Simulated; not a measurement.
```yaml
crystal:
  lattice:
    - [4.37775, 0.00000, 0.00000]
    - [0.00000, 4.37775, 0.00000]
    - [0.00000, 0.00000, 35.65386]
  atoms:
    - { symbol: In, position: [0.00000, 0.00000, 0.00147] }
    - { symbol: P, position: [0.50000, 0.00000, 0.04165] }
    - { symbol: In, position: [0.50000, 0.50000, 0.08176] }
    - { symbol: P, position: [0.00000, 0.50000, 0.12179] }
    - { symbol: In, position: [0.00000, 0.00000, 0.16181] }
    - { symbol: P, position: [0.50000, 0.00000, 0.20183] }
    - { symbol: In, position: [0.50000, 0.50000, 0.24185] }
    - { symbol: P, position: [0.00000, 0.50000, 0.28186] }
    - { symbol: In, position: [0.00000, 0.00000, 0.32188] }
    - { symbol: P, position: [0.50000, 0.00000, 0.36190] }
    - { symbol: In, position: [0.50000, 0.50000, 0.40193] }
    - { symbol: P, position: [0.00000, 0.50000, 0.44205] }
    - { symbol: In, position: [0.00000, 0.00000, 0.48223] }
    - { symbol: As, position: [0.50000, 0.00000, 0.52538] }
    - { symbol: In, position: [0.50000, 0.50000, 0.56858] }
    - { symbol: As, position: [0.00000, 0.50000, 0.61185] }
    - { symbol: In, position: [0.00000, 0.00000, 0.65515] }
    - { symbol: As, position: [0.50000, 0.00000, 0.69849] }
    - { symbol: In, position: [0.50000, 0.50000, 0.74185] }
    - { symbol: As, position: [0.00000, 0.50000, 0.78520] }
    - { symbol: In, position: [0.00000, 0.00000, 0.82855] }
    - { symbol: As, position: [0.50000, 0.00000, 0.87185] }
    - { symbol: In, position: [0.50000, 0.50000, 0.91511] }
    - { symbol: As, position: [0.00000, 0.50000, 0.95831] }
```

Method: PBE (plane waves to 420 eV, PAW). Scalar-relativistic, without spin–orbit coupling; PBE gaps are too small against experiment. Its k-point mesh 7×7×1, Fermi–Dirac width 0.01 eV.

**Question.** This cell holds two materials in layers. Name them, and give its gap.

**Answer.** A (001) superlattice of 6 double layers of InP and 6 of InAs (both in the zinc blende type), in-plane lattice that of InAs; the cell holds In12P6As6.
- strain of bulk InP held on this lattice, in plane and along the normal: +3.90 %, then -4.23 %
- PBE gap of the superlattice over the mesh and listed points off it: 0.06 eV. PBE wrongly leaves bulk InAs without a gap, its s-like conduction state below the top of the valence band. That inverted order remains in this superlattice, so the value isn't an ordinary semiconductor gap, and a finer search near Γ could find a smaller one.
